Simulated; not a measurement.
Defect: Sc-vacancy pair (Sc on one host Zr site, one O site vacant) in cubic BaZrO3, charge state +1. The step: a nearby O atom hops onto the vacant site (Sc-vacancy distance between ideal sites 2.11 → 4.73 Å); the atom moves 2.50 Å along (0.42, 0.41, 0.00) of the unit cell; the moving atom starts with neighbours Ba at 2.72; Zr at 2.09, Zr at 2.21 Å and ends with Sc at 2.19; Zr at 2.08 Å. DFT values are from the program (plane-wave PAW, 420 eV unless said) in a cell of 60 host sites, spin-restricted, static, with no finite-size correction. The charge state is imposed; whether it is stable for some Fermi level was not computed. Forms of the defect that were not tried may lie lower. The order of the sites in energy changes with the mesh. For the PBE band: the saddle point's order was not checked.

```json
[
 {"Level": "CHGNet universal potential (has no charge state), its own band", "Forward barrier (eV)": "0.97", "Cost of the band or of the saddle's single point": "-"},
 {"Level": "PBE, the Γ point alone, band relaxed", "Forward barrier (eV)": "0.79", "Cost of the band or of the saddle's single point": "very roughly 14 core-minutes"},
 {"Level": "PBE, a 2×2×2 k-point mesh shifted by half a step, same geometries", "Forward barrier (eV)": "0.81", "Cost of the band or of the saddle's single point": "very roughly 90 core-seconds"},
 {"Level": "r2SCAN at 500 eV, the Γ point alone, same geometries", "Forward barrier (eV)": "?", "Cost of the band or of the saddle's single point": "around 40 core-seconds (rough)"}
]
```

Q: Some entries are withheld; supply them.

A: 
- r2SCAN at 500 eV, the Γ point alone, same geometries, Forward barrier (eV): 0.83

The program is an electronic-structure code.
